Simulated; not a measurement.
```yaml
crystal:
  lattice:
    - [3.89517, 0.00000, 0.00000]
    - [0.00000, 5.50745, 0.00000]
    - [0.00000, 0.00000, 28.17352]
  atoms:
    - { symbol: Al, position: [0.00000, 0.98927, 0.00276] }
    - { symbol: P, position: [0.50000, 0.22902, 0.00114] }
    - { symbol: Al, position: [0.50000, 0.47301, 0.07014] }
    - { symbol: P, position: [0.00000, 0.72327, 0.06946] }
    - { symbol: Al, position: [0.00000, 0.97431, 0.13890] }
    - { symbol: P, position: [0.50000, 0.22427, 0.13929] }
    - { symbol: Al, position: [0.50000, 0.47411, 0.20818] }
    - { symbol: P, position: [0.00000, 0.72431, 0.20818] }
    - { symbol: Al, position: [0.00000, 0.97431, 0.27747] }
    - { symbol: P, position: [0.50000, 0.22427, 0.27708] }
    - { symbol: Al, position: [0.50000, 0.47301, 0.34623] }
    - { symbol: P, position: [0.00000, 0.72327, 0.34691] }
    - { symbol: Al, position: [0.00000, 0.98927, 0.41361] }
    - { symbol: P, position: [0.50000, 0.22902, 0.41522] }
    - { symbol: Mg, position: [0.50000, 0.50421, 0.48567] }
    - { symbol: S, position: [0.00000, 0.77633, 0.48594] }
    - { symbol: Mg, position: [0.00000, 0.01987, 0.56012] }
    - { symbol: S, position: [0.50000, 0.28268, 0.56129] }
    - { symbol: Mg, position: [0.50000, 0.51993, 0.63469] }
    - { symbol: S, position: [0.00000, 0.78372, 0.63408] }
    - { symbol: Mg, position: [0.00000, 0.01902, 0.70818] }
    - { symbol: S, position: [0.50000, 0.28277, 0.70818] }
    - { symbol: Mg, position: [0.50000, 0.51993, 0.78167] }
    - { symbol: S, position: [0.00000, 0.78372, 0.78228] }
    - { symbol: Mg, position: [0.00000, 0.01987, 0.85625] }
    - { symbol: S, position: [0.50000, 0.28268, 0.85508] }
    - { symbol: Mg, position: [0.50000, 0.50421, 0.93070] }
    - { symbol: S, position: [0.00000, 0.77633, 0.93043] }
```

Values marked by level come from PBE (plane waves to 420 eV, PAW); HSE06 (plane waves to 420 eV, PAW). Geometries and values that name no level are of the first. No spin–orbit coupling; PBE gaps are too small against experiment. Its k-point mesh 6×5×1, Fermi–Dirac width 0.01 eV. HSE06 ran on meshes of its own (5×4×5); its edges and gaps are taken over the mesh and over extra points off it, mostly where PBE has its edges.

**Question.** This cell holds two materials in layers. Name them, and give its gap and band alignment.

**Answer.** A (110) superlattice of 7 layers of AlP and 7 of MgS (both in the zinc blende type), in-plane lattice that of AlP; the cell holds Al7P7Mg7S7 (MgS held in this type, which need not be the stable form). Offsets are the edge of MgS less that of AlP.
The strain of bulk MgS held on this lattice, in plane and along the normal is -3.33 and -3.35 %, then +3.24 %. The PBE gap of the superlattice over the mesh and listed points off it is 1.80 eV. The valence offset, MgS less AlP (PBE) is -1.41 eV. The valence offset, MgS less AlP (HSE06 edges on the PBE line-up) is -1.67 eV.
